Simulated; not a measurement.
Model: beta-cristobalite SiO2(111) with single silanols, 2x2 cell, lowest Si atoms H-capped and held; cell 10.3 x 10.3 Å at 60°; in-plane lattice constant set by hand; about 7 Å thick over the host's atoms, 24 atoms held. The numbers are results of PBE-D3(BJ) (plane waves to 420 eV, PAW), not measurements. Sampling: 1x1x1 k points. The slab states were run without spin polarisation. A thicker slab, a larger cell or a denser mesh can move such energies by a tenth of an eV or more. No zero-point or entropy terms are included. Each state was relaxed from one prepared geometry.

One H2O a cell is brought to the surface left by an earlier step (BDMAS exchanges a ligand with a surface O-H group and HNMe2 forms), after HNMe2 has left. Relaxed result near the molecule:

```
atom    x (Å)  y (Å)   z (Å)
------  -----  -----  ------
Si(12)  7.425  4.550   7.614
O(48)   4.892  8.733   9.221
H(49)   3.976  8.613   9.511
O(50)   7.718  4.158   9.163
O(52)   2.556  4.246   9.239
H(53)   1.914  3.708   9.724
H(55)   9.375  8.170   9.523
Si(a0)  7.821  4.958  10.614
N(a10)  6.371  4.959  11.545
C(a11)  5.252  5.815  11.140
H(a12)  4.667  6.108  12.027
H(a13)  5.624  6.729  10.658
H(a14)  4.571  5.303  10.440
C(a15)  5.932  3.709  12.172
H(a16)  5.345  3.929  13.076
H(a17)  5.309  3.103  11.492
H(a18)  6.802  3.111  12.474
H(a19)  8.154  6.388  10.328
H(a20)  8.868  4.255  11.398
O(b0)   7.576  6.290  13.884
H(b1)   7.114  5.919  13.098
H(b2)   7.106  7.113  14.086
```

Task: What is the adsorption energy against the free H2O and the slab before, and how much of it is dispersion?

Result: -0.25 eV (negative: bound); the D3 term gives -0.08 eV of it. Its closest contacts to the rest of the cell: H(b1)...N(a10) 1.97 Å, H(b1)...H(a16) 2.66 Å, H(b1)...C(a15) 2.67 Å.

Here BDMAS is SiH2(NMe2)2; HNMe2 is dimethylamine. The cristobalite slab is an idealised model of a hydroxylated silica surface, not a relaxed bulk phase.
